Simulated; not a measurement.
Subject: the energy of configuration A over configuration B. The value is E(A) − E(B).

Cell A: a stack of composition ScSi2As4 on the in-plane vectors of As (R-3m) (0001), but not a cut of that crystal, 7 atoms, hexagonal cell of 3.78 Å (12.4 Å²), symmetry P-3m1 within 0.02 Å, 9.9 Å thick under 16 Å of vacuum, so it may be strained; planes from bottom to top: As | Si | As | Sc | As | Si | As; foreign atoms: Sc bound to 6 As at 2.69 Å; two times Si bound to 4 As at 2.31–2.43 Å; a model cell; spin state with PBE: no moments, k-point mesh 9×9×1.
```
CELL_PARAMETERS angstrom
      3.78374     0.00000     0.00000
     -1.89187     3.27682     0.00000
      0.00000     0.00000    25.66009
ATOMIC_POSITIONS crystal
  Sc 0.33333 0.66667 0.50000
  As 0.66667 0.33333 0.56109
  Si 0.66667 0.33333 0.65125
  As 0.00000 0.00000 0.69247
  As 0.00000 0.00000 0.43891
  Si 0.00000 0.00000 0.34875
  As 0.66667 0.33333 0.30753
```

Cell B: a stack of composition ScSi2As4 on the in-plane vectors of As (R-3m) (0001), but not a cut of that crystal, 7 atoms, hexagonal cell of 3.78 Å (12.4 Å²), symmetry P-6m2 within 0.02 Å, 10.0 Å thick under 16 Å of vacuum, so it may be strained; planes from bottom to top: As | Si | As | Sc | As | Si | As; foreign atoms: Sc bound to 6 As at 2.72 Å; two times Si bound to 4 As at 2.32–2.43 Å; a model cell; spin state with PBE: no moments, k-point mesh 9×9×1.
```
CELL_PARAMETERS angstrom
      3.78374     0.00000     0.00000
     -1.89187     3.27682     0.00000
      0.00000     0.00000    25.66009
ATOMIC_POSITIONS crystal
  Sc 0.33333 0.66667 0.50000
  As 0.66667 0.33333 0.56314
  Si 0.66667 0.33333 0.65353
  As 0.00000 0.00000 0.69498
  As 0.66667 0.33333 0.43686
  Si 0.66667 0.33333 0.34647
  As 0.00000 0.00000 0.30502
```

Computed with an electronic-structure code (plane waves, PAW), the program's default PAW set, cutoff 420 eV, 500 eV for r2SCAN. The structures are at rest with PBE+D3(BJ), within the held lattices; other levels are single points on them. Neutral cells; Fermi-Dirac smearing of at most 0.05 eV in the solids, energies taken to zero width. The lattices are those relaxed with PBE+D3(BJ) or held as stated, so at other levels the solids can be strained, which adds to the spread. A dispersion term (D3(BJ), or D4 for r2SCAN) was computed beside these levels and is taken off wherever the name lacks it. Static lattices, no vibrational contributions. No structure search was made; lower ones may exist. Values are for these cell sizes. Cell A has symmetry P-3m1 within 0.02 Å and got no random move, so less symmetric positions, which may lie lower, weren't tried. Cell B has symmetry P-6m2 within 0.02 Å and got no random move, so less symmetric positions, which may lie lower, weren't tried.

Problem. Predict the value from PBE+D3(BJ).

Solution. -0.42 eV for A less B, so A lies lower.

Problem. What do the other levels give, and how wide is the spread?

Solution. 
| Functional | value (eV) | less PBE+D3(BJ) |
|---|---|---|
| PBE | -0.39 | 0.03 |
| r2SCAN | -0.45 | -0.03 |
| r2SCAN+D4 | -0.46 | -0.04 |

The levels shown span 0.07 eV, from r2SCAN+D4 (-0.46) to PBE (-0.39).

The program is a first-principles code.
